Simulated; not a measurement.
A computed series for BaHfO3: response to strain

The parent structure is BaHfO3 in the cubic perovskite structure (space group Pm-3m, No. 221; a = 4.1575 Å). Axes: x, y, z lie along the cube axes.

Strains are applied to the cell and any free atomic positions relax.

Method: PBEsol, PAW, 420 eV (no spin-orbit coupling).

Candidates:
(a) tensor shear ε_xy = +0.67 %
(b) tensor shear ε_xy = +2.00 %
(c) tensor shear ε_xy = +0.33 %

For the base:

Band gap: 3.58 eV

Order them by band gap, highest first.

(c) tensor shear ε_xy = +0.33 % (3.55 eV), (a) tensor shear ε_xy = +0.67 % (3.52 eV), (b) tensor shear ε_xy = +2.00 % (3.39 eV)

With Hf present, leaving out spin-orbit coupling can change the band edges. Semilocal Kohn–Sham gaps tend to fall short of experiment. Whether these cells are dynamically stable was not tested.
